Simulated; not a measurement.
```yaml
crystal:
  lattice:
    - [3.88915, 0.00000, 0.00000]
    - [-1.94458, 3.36811, 0.00000]
    - [0.00000, 0.00000, 19.10886]
  atoms:
    - { symbol: Ga, position: [0.00000, 0.00000, 0.99988] }
    - { symbol: P, position: [0.00000, 0.00000, 0.12525] }
    - { symbol: Ga, position: [0.66667, 0.33333, 0.16698] }
    - { symbol: P, position: [0.66667, 0.33333, 0.29164] }
    - { symbol: Ga, position: [0.33333, 0.66667, 0.33328] }
    - { symbol: P, position: [0.33333, 0.66667, 0.45796] }
    - { symbol: Ga, position: [0.00000, 0.00000, 0.49988] }
    - { symbol: P, position: [0.00000, 0.00000, 0.62525] }
    - { symbol: Ga, position: [0.33333, 0.66667, 0.66698] }
    - { symbol: P, position: [0.33333, 0.66667, 0.79164] }
    - { symbol: Ga, position: [0.66667, 0.33333, 0.83328] }
    - { symbol: P, position: [0.66667, 0.33333, 0.95796] }
```

Computed with PBE (plane waves to 420 eV, PAW). Scalar-relativistic, without spin–orbit coupling; PBE gaps are too small against experiment. Its k-point mesh 9×9×2, Fermi–Dirac width 0.01 eV.

**Question.** Which polytype is this, and how does it compare with the cubic form?

**Answer.** GaP 6H (hcchcc), stacking ACBABC, hexagonality 33 %, space group P6_3mc (a stacking that need not occur in nature); +2.7 meV/atom against 3C, layer spacing over a = 0.8189 (ideal 0.8165).
